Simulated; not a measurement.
MgO under load (space group I4/mmm), r2SCAN, rigid bands. Condition of this run: biaxial stress in (001) of -9 GPa (compression positive) (the target of the relaxation). Band gap 5.09 eV, N_c = 5.50e18 cm⁻³ and N_v = 1.61e20 cm⁻³ at 300 K, conductivity masses along y (a = (0.00, 2.18, 2.07) Å; b = (2.18, 0.00, 2.07) Å; c = (2.18, 2.18, 0.00) Å) of 0.345 mₑ (electrons) and 2.05 mₑ (holes). Take k_BT = 0.02585 eV.

**Question.** Find the intrinsic carrier density and the intrinsic Fermi level.

**Answer.** n_i = √(N_c N_v) exp(−E_g/2k_BT) = 2.98e19 × exp(−98.44) = 5.2e-24 cm⁻³. The level lies (k_BT/2) ln(N_v/N_c) = 44 meV from mid-gap (positive towards the conduction band). Each 0.1 eV added to the gap lowers n_i by a factor of 6.9.

**Question.** What thermal injection velocity √(2k_BT/πm) limits a ballistic channel along the direction named?

**Answer.** 9.16e6 cm/s for electrons and 3.76e6 cm/s for holes, a ratio of √(m_h/m_e) = 2.44, for dilute carriers.

**Question.** A film of it is 3 nm thick, with its normal along the direction named. Estimate the confinement energies in an infinite well.

**Answer.** ħ²π²/(2m t²) = 0.376 eV·nm²/(m/mₑ × t²) gives 121 meV for electrons and 20.4 meV for holes, so the gap would widen to about 5.23 eV. Finite barriers and nonparabolic bands lower this, and with several valleys or bands the heaviest mass along the normal sets the lowest level, not this average.

Rigid bands with the computed gap; masses take one relaxation time for all states. Spin-orbit coupling is left out. Geometry: cell and atoms relaxed with PBEsol.
